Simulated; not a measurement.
**Step by step: energy of configuration A over configuration B**

This concerns the energy of configuration A over configuration B. The value is E(A) − E(B).

A: a slab of Cu (fcc, Fm-3m) cut along (111), 18 atoms, hexagonal cell of 4.36 Å (16.5 Å²), symmetry P1 within 0.02 Å, 9.3 Å thick under 16 Å of vacuum, in-plane vectors held at the crystal's; planes from bottom to top: Cu3 × 4 | H | H3O2, its two faces unlike (dipole correction applied); added, foreign or displaced atoms, above the top plane: H2O with no bond to the solid, its nearest contact O···Cu 2.73 Å; H2O bound through H to 1 Cu at 2.15 Å; spin state with PBE: run without spin.

B: a slab of Cu (fcc, Fm-3m) cut along (111), 18 atoms, hexagonal cell of 4.36 Å (16.5 Å²), symmetry P1 within 0.02 Å, 10.6 Å thick under 16 Å of vacuum, in-plane vectors held at the crystal's; planes from bottom to top: Cu3 × 4 | H3O2 | H, its two faces unlike (dipole correction applied); added, foreign or displaced atoms, above the top plane: H2O with no bond to the solid, its nearest contact O···Cu 2.59 Å; H2O with no bond to the solid, its nearest contact O···Cu 3.52 Å; spin state with PBE: run without spin.

Setting: static, neutral cells (PAW) whose structures rest at the PBE+D3(BJ) level. The program runs with its PAW set soft_1. Space groups of crystals are read within 0.01 Å. The d electrons get no Hubbard U.

Total energies of the cells in eV, at zero smearing width. They compare only within one column; the weights balance every element.

```
cell                        atoms  weight    PBE+D3(BJ)
--------------------------  -----  ------  ------------
A: Cu(111) slab with 2 H2O     18      +1  -80704.34552
B: Cu(111) slab with 2 H2O     18      −1  -80704.37355
```

PBE+D3(BJ): (-80704.34552) − (-80704.37355) = 0.028 eV.
